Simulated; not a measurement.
Subject: the energy change on adding Ir to slab B from Ir (fcc). Reaction: cell B + Ir (fcc) → cell A. A negative value means that the right-hand side lies lower.

Cell A: a stack of composition C13H20IrN19Si24 on the in-plane vectors of Ir (fcc, Fm-3m) (111), but not a cut of that crystal, 77 atoms, rectangular cell of 8.21 × 9.48 Å (77.9 Å²), symmetry P1 within 0.02 Å, 11.2 Å thick under 15 Å of vacuum, so it may be strained; planes from bottom to top: CH4N2Si2 | Si2HN3 | N | C5H5N3Si6 | C7H8IrN10Si14 | H2, its two faces unlike (dipole correction applied); a model cell; against B it holds one Ir atom more; spin state with PBE: run without spin, k-point mesh 5×4×1.
```yaml
crystal:
  lattice:
    - [8.21323, 0.00000, 0.00000]
    - [0.00000, 9.48382, 0.00000]
    - [0.00000, 0.00000, 26.17625]
  atoms:
    - { symbol: N, position: [0.66120, 0.18978, 0.41763] }
    - { symbol: C, position: [0.58322, 0.72545, 0.56066] }
    - { symbol: C, position: [0.97862, 0.33660, 0.42578] }
    - { symbol: C, position: [0.86303, 0.23489, 0.53106] }
    - { symbol: N, position: [0.40097, 0.67008, 0.39352] }
    - { symbol: N, position: [0.50802, 0.23266, 0.54315] }
    - { symbol: N, position: [0.43298, 0.46517, 0.56807] }
    - { symbol: N, position: [0.85040, 0.26142, 0.33113] }
    - { symbol: C, position: [0.48386, 0.20590, 0.31153] }
    - { symbol: C, position: [0.64376, 0.50917, 0.47316] }
    - { symbol: N, position: [0.80741, 0.51783, 0.57349] }
    - { symbol: N, position: [0.17882, 0.37835, 0.32667] }
    - { symbol: C, position: [0.91835, 0.02233, 0.45260] }
    - { symbol: N, position: [0.22116, 0.88853, 0.45137] }
    - { symbol: C, position: [0.35131, 0.40329, 0.45333] }
    - { symbol: C, position: [0.05833, 0.93491, 0.55831] }
    - { symbol: N, position: [0.19595, 0.19511, 0.58609] }
    - { symbol: N, position: [0.37990, 0.97660, 0.53932] }
    - { symbol: N, position: [0.89844, 0.72621, 0.50402] }
    - { symbol: N, position: [0.37964, 0.34551, 0.66159] }
    - { symbol: C, position: [0.72598, 0.97068, 0.55503] }
    - { symbol: N, position: [0.54803, 0.43145, 0.36239] }
    - { symbol: N, position: [0.44290, 0.96859, 0.37559] }
    - { symbol: N, position: [0.08273, 0.45511, 0.52424] }
    - { symbol: N, position: [0.20302, 0.08048, 0.66955] }
    - { symbol: C, position: [0.88033, 0.07822, 0.63709] }
    - { symbol: N, position: [0.16226, 0.12133, 0.37484] }
    - { symbol: C, position: [0.00723, 0.36049, 0.64211] }
    - { symbol: N, position: [0.20217, 0.17418, 0.48357] }
    - { symbol: C, position: [0.24119, 0.70633, 0.55021] }
    - { symbol: N, position: [0.67050, 0.26672, 0.62609] }
    - { symbol: C, position: [0.57848, 0.86957, 0.45735] }
    - { symbol: Si, position: [0.13680, 0.05352, 0.43752] }
    - { symbol: Si, position: [0.08531, 0.05157, 0.61281] }
    - { symbol: Si, position: [0.83598, 0.24862, 0.66832] }
    - { symbol: Si, position: [0.04363, 0.27396, 0.36143] }
    - { symbol: Si, position: [0.32863, 0.07694, 0.33505] }
    - { symbol: Si, position: [0.49068, 0.39641, 0.50941] }
    - { symbol: Si, position: [0.55473, 0.89096, 0.52830] }
    - { symbol: Si, position: [0.49415, 0.33204, 0.60569] }
    - { symbol: Si, position: [0.74181, 0.14536, 0.58012] }
    - { symbol: Si, position: [0.49116, 0.51796, 0.41716] }
    - { symbol: Si, position: [0.94933, 0.38213, 0.56896] }
    - { symbol: Si, position: [0.39109, 0.83180, 0.41885] }
    - { symbol: Si, position: [0.32251, 0.14704, 0.53714] }
    - { symbol: Si, position: [0.72932, 0.62282, 0.52428] }
    - { symbol: Si, position: [0.89255, 0.91428, 0.51316] }
    - { symbol: Si, position: [0.14753, 0.35640, 0.47278] }
    - { symbol: Si, position: [0.83944, 0.20770, 0.45935] }
    - { symbol: Si, position: [0.22615, 0.87217, 0.51903] }
    - { symbol: Si, position: [0.40959, 0.63424, 0.58455] }
    - { symbol: Si, position: [0.39480, 0.39779, 0.30849] }
    - { symbol: Si, position: [0.20242, 0.25907, 0.64845] }
    - { symbol: Si, position: [0.58831, 0.02505, 0.41643] }
    - { symbol: Si, position: [0.04257, 0.62773, 0.54276] }
    - { symbol: Si, position: [0.64927, 0.27401, 0.35491] }
    - { symbol: H, position: [0.75417, 0.45801, 0.45889] }
    - { symbol: H, position: [0.82089, 0.98332, 0.65218] }
    - { symbol: H, position: [0.75472, 0.90229, 0.58745] }
    - { symbol: H, position: [0.92368, 0.44097, 0.41963] }
    - { symbol: H, position: [0.87353, 0.96473, 0.41876] }
    - { symbol: H, position: [0.52317, 0.16220, 0.27457] }
    - { symbol: H, position: [0.38447, 0.30394, 0.43404] }
    - { symbol: H, position: [0.97199, 0.16573, 0.53112] }
    - { symbol: H, position: [0.00675, 0.84142, 0.58161] }
    - { symbol: H, position: [0.67859, 0.79775, 0.44704] }
    - { symbol: H, position: [0.21086, 0.76516, 0.58568] }
    - { symbol: H, position: [0.66334, 0.74496, 0.59415] }
    - { symbol: H, position: [0.01412, 0.47110, 0.65867] }
    - { symbol: H, position: [0.35645, 0.65394, 0.35745] }
    - { symbol: H, position: [0.85303, 0.25320, 0.29221] }
    - { symbol: H, position: [0.11938, 0.45826, 0.30829] }
    - { symbol: H, position: [0.26547, 0.99446, 0.29070] }
    - { symbol: H, position: [0.44210, 0.30257, 0.69154] }
    - { symbol: H, position: [0.15195, 0.04933, 0.70328] }
    - { symbol: H, position: [0.38660, 0.65082, 0.64076] }
    - { symbol: Ir, position: [0.92314, 0.64532, 0.62230] }
```

Cell B: a stack of composition C13H20N19Si24 on the in-plane vectors of Ir (fcc, Fm-3m) (111), but not a cut of that crystal, 76 atoms, rectangular cell of 8.21 × 9.48 Å (77.9 Å²), symmetry P1 within 0.02 Å, 11.2 Å thick under 15 Å of vacuum, so it may be strained; planes from bottom to top: CH4N2Si2 | Si2HN3 | C10H10N12Si18 | C2H3N2Si2 | H2, its two faces unlike (dipole correction applied); a model cell; spin state with PBE: run without spin, k-point mesh 5×4×1.
```xyz
76
Lattice="8.2132 0.0000 0.0000 0.0000 9.4838 0.0000 0.0000 0.0000 26.1763" Properties=species:S:1:pos:R:3 pbc="T T T"
N      5.4685     1.7456    10.9260
C      4.7642     6.8389    14.7260
C     -0.1118     3.1355    11.0757
C      7.1293     2.2766    13.8584
N      3.2230     6.2532    10.4516
N      4.1937     2.1605    14.2606
N      3.4993     4.3967    14.7750
N      7.0256     2.3438     8.6319
C      4.0120     1.8536     8.1909
C      5.3276     4.8213    12.4224
N      7.1273     5.1980    14.8562
N      1.5198     3.4662     8.5111
C      7.5725     0.2156    11.8606
N      1.8180     8.3236    11.9618
C      3.0153     3.6380    11.7596
C      0.3965     8.8877    14.7117
N      1.5926     1.8504    15.3476
N      3.0875     9.1846    14.2591
N      7.3531     6.9831    13.1057
N      3.2012     3.2283    17.2881
C      5.9302     9.2656    14.5492
N      4.6283     4.0719     9.4366
N      3.6195     9.0995     9.9082
N      0.8315     4.2649    13.5419
N      1.5655     0.8512    17.5789
C      7.1345     0.9498    16.6796
N      1.3564     1.0388     9.8355
C      0.1856     3.5887    16.7284
N      1.7245     1.5599    12.6687
C      1.7344     6.6336    14.6698
N      5.6605     2.8988    16.2192
C      4.7496     8.2221    12.0388
Si     1.1610     0.4080    11.4918
Si     0.6016     0.5750    16.0976
Si     6.8980     2.6448    17.4592
Si     0.3949     2.4850     9.4159
Si     2.7298     0.6352     8.7969
Si     4.0635     3.6970    13.2930
Si     4.5459     8.4347    13.8891
Si     4.0954     3.2160    15.8185
Si     6.0659     1.5068    15.1433
Si     4.1193     4.8269    10.8875
Si     7.9345     3.6606    14.8233
Si     3.2092     7.8111    11.0728
Si     2.6557     1.3377    14.1147
Si     6.0301     5.9416    13.7518
Si     7.3053     8.7325    13.4415
Si     1.3250     3.2639    12.2584
Si     6.9443     1.9722    11.9873
Si     1.7937     8.2134    13.7688
Si     3.2852     5.9708    15.3154
Si     3.2986     3.6907     8.0028
Si     1.6872     2.5139    16.9658
Si     4.8259     0.1958    10.9365
Si     0.2643     5.8454    13.9222
Si     5.3837     2.5334     9.2718
H      6.2448     4.3440    12.0550
H      6.6353     0.1145    17.1870
H      6.1598     8.6756    15.4374
H      7.6966     4.1484    10.9361
H      7.1898     9.1349    10.9936
H      4.3398     1.4237     7.2309
H      3.3126     2.6925    11.2896
H      7.9967     1.5872    13.8766
H     -0.0525     8.0373    15.2533
H      5.5939     7.5589    11.7918
H      1.3667     7.0789    15.6020
H      5.3073     7.0899    15.6466
H      0.2209     4.6205    17.0993
H      2.4930     6.0057     9.7777
H      7.0296     2.2069     7.6194
H      1.0183     4.1839     7.9826
H      2.2262     9.3329     7.6332
H      3.7345     2.8418    18.0677
H      1.1262     0.6175    18.4702
H      3.2316     6.0366    16.8042
```

Reference: Ir (fcc, Fm-3m), 12 atoms in the cell, the relaxed perfect crystal repeated, atoms not moved again; spin state with PBE: run without spin, k-point mesh 5×4×16 on the run's own vectors.

Computed with an electronic-structure code (plane waves, PAW), the program's default PAW set, cutoff 420 eV, 500 eV for r2SCAN. The structures are at rest with PBE, within the held lattices; other levels are single points on them. Neutral cells; Fermi-Dirac smearing of at most 0.10 eV in the solids, energies taken to zero width. The lattices are those relaxed with PBE or held as stated, so at other levels the solids can be strained, which adds to the spread. Larger cells are relaxed on a coarser mesh till forces fall under 0.03 eV/Å, which some starts already meet. A dispersion term (D3(BJ), or D4 for r2SCAN) was computed beside these levels and is taken off wherever the name lacks it. The PAW files were made for PBE and serve at the other functionals too. Space groups of crystals are read within 0.01 Å. No zero-point or thermal terms. No structure search was made; lower ones may exist. Spin-orbit coupling is left out. Cell B has an odd number of electrons, so its run without spin misses the energy gained by an unpaired spin, which can shift the values. No Hubbard U is applied. Values are for these cell sizes.

Task: Give the value at the level PBE.

Result: 5.51 eV, for cell B + Ir (fcc) → cell A.

Task: List the value at the remaining levels and say how far they part.

Result: 
```tsv
Method	value (eV)	less PBE
r2SCAN	5.66	0.15
```

The levels shown span 0.15 eV, from PBE (5.51) to r2SCAN (5.66).

The program is a code for electronic structure.
